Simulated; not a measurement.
A 63-atom cell of Ti vacancy in Al3Ti (I4/mmm), charge 0, off equilibrium (a step of a relaxation). The numbers are results of PBE, PAW (plane waves to 420 eV), not measurements. 3×3×4 shifted k-points, no spin polarisation. The relaxation began from host sites. No random moves were made, so the site's symmetry is held.

```
63
Lattice="7.692 7.692 0.000 -7.692 7.692 0.000 0.000 0.000 8.621" Properties=species:S:1:pos:R:3 pbc="T T T"
Ti    -1.923     1.923     4.311
Ti     1.923     1.923     4.311
Ti     0.000     3.846     0.000
Al     0.000     0.000     4.311
Al    -1.923     1.923     0.000
Al     0.000     1.923     2.155
Al     0.000     1.923     6.466
Al    -1.923     3.846     2.155
Al    -1.923     3.846     6.466
Al     1.923     1.923     0.000
Al     0.000     3.846     4.311
Al     1.923     3.846     2.155
Al     1.923     3.846     6.466
Al     0.000     5.769     2.155
Al     0.000     5.769     6.466
Ti    -3.846     3.846     0.000
Ti    -5.769     5.769     4.311
Ti    -1.923     5.769     4.311
Ti    -3.846     7.692     0.000
Al    -3.846     3.846     4.311
Al    -5.769     5.769     0.000
Al    -3.846     5.769     2.155
Al    -3.846     5.769     6.466
Al    -5.769     7.692     2.155
Al    -5.769     7.692     6.466
Al    -1.923     5.769     0.000
Al    -3.846     7.692     4.311
Al    -1.923     7.692     2.155
Al    -1.923     7.692     6.466
Al    -3.846     9.614     2.155
Al    -3.846     9.614     6.466
Ti     3.846     3.846     0.000
Ti     1.923     5.769     4.311
Ti     5.769     5.769     4.311
Ti     3.846     7.692     0.000
Al     3.846     3.846     4.311
Al     1.923     5.769     0.000
Al     3.846     5.769     2.155
Al     3.846     5.769     6.466
Al     1.923     7.692     2.155
Al     1.923     7.692     6.466
Al     5.769     5.769     0.000
Al     3.846     7.692     4.311
Al     5.769     7.692     2.155
Al     5.769     7.692     6.466
Al     3.846     9.614     2.155
Al     3.846     9.614     6.466
Ti     0.000     7.692     0.000
Ti    -1.923     9.614     4.311
Ti     1.923     9.614     4.311
Ti     0.000    11.537     0.000
Al     0.000     7.692     4.311
Al    -1.923     9.614     0.000
Al     0.000     9.614     2.155
Al     0.000     9.614     6.466
Al    -1.923    11.537     2.155
Al    -1.923    11.537     6.466
Al     1.923     9.614     0.000
Al     0.000    11.537     4.311
Al     1.923    11.537     2.155
Al     1.923    11.537     6.466
Al     0.000    13.460     2.155
Al     0.000    13.460     6.466
```

Question: Which atoms (counted from 1) feel the largest forces, and how much energy is released by the end of this relaxation?

Answer: 
```tsv
atom	Fx	Fy	Fz	size (eV/Å)
Al5	0.44	-0.44	0.00	0.63
Al10	-0.44	-0.44	0.00	0.63
Al21	-0.44	0.44	0.00	0.63
Al42	0.44	0.44	0.00	0.63
```
Relaxation lowers the energy by 0.24 eV.
